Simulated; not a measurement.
F on several surfaces, at the site that PBE finds strongest, against ½ F2(g): adsorption energy (eV) by functional, in the program (plane waves, PAW). All structures are PBE's; the other columns are single points with references at the same level. No spin-orbit coupling, Hubbard U or dispersion. The rows are a random draw from the class, without slabs that broke up, higher cuts of a face and adsorbates that left their site.

Host crystals: corundum, with a band gap; monoclinic HfO2, with a band gap; rock-salt MgO, with a band gap; monolayer 1H MoS2, with a band gap; 3C silicon carbide, with a band gap; anatase TiO2, with a band gap; monoclinic ZrO2, with a band gap (PBE, scalar-relativistic without spin-orbit coupling).

```json
[
 {"system": "monoclinic HfO2 (100) (cut with 2 O on top), bridge O-O, 28 Å² an adsorbate", "PBE (eV)": "-1.81", "r2SCAN (eV)": "-1.94"},
 {"system": "rock-salt MgO (100) (cut with Mg + O on top), bridge Mg-O, 36 Å² an adsorbate", "PBE (eV)": "-1.02", "r2SCAN (eV)": "-1.16"},
 {"system": "silicon (111) (2x2 Si adatom at T4), top Si #2, 52 Å² an adsorbate", "PBE (eV)": "-4.42", "r2SCAN (eV)": "-4.79"},
 {"system": "anatase TiO2 (101) (cut with O on top), bridge O-O, 40 Å² an adsorbate", "PBE (eV)": "-0.80", "r2SCAN (eV)": "-0.77"},
 {"system": "monoclinic ZrO2 (100) (cut with 2 O on top), hollow O-O-O, 28 Å² an adsorbate", "PBE (eV)": "-1.62", "r2SCAN (eV)": "?"},
 {"system": "3C silicon carbide (110) (cut with C + Si on top), bridge C-Si, 54 Å² an adsorbate", "PBE (eV)": "-4.15", "r2SCAN (eV)": "-4.59"},
 {"system": "monolayer 1H MoS2 basal plane, bridge S-S, 79 Å² an adsorbate", "PBE (eV)": "-0.47", "r2SCAN (eV)": "-0.45"},
 {"system": "corundum (0001) (cut with Al on top), top Al, 20 Å² an adsorbate", "PBE (eV)": "-2.24", "r2SCAN (eV)": "-2.21"}
]
```

### Question
Fit a straight line y = a·x + b by least squares to the 7 complete rows (x: PBE (eV); y: r2SCAN (eV)).

### Answer
the means are x̄ = -2.1300 and ȳ = -2.2729; Σ(x − x̄)² = 15.196 and Σ(x − x̄)(y − ȳ) = 16.805, so a = 1.106 and b = ȳ − a·x̄ = 0.083. The largest residual is 0.185.

### Question
What does the line predict for the withheld row, monoclinic ZrO2 (100) (cut with 2 O on top), hollow O-O-O, 28 Å² an adsorbate, and what did the calculation give?

### Answer
the line gives -1.71; the calculation gave -1.76, a miss of -0.05, of the size of the fitted rows' scatter and rounding.

The program is a quantum-chemistry and plane-wave code.
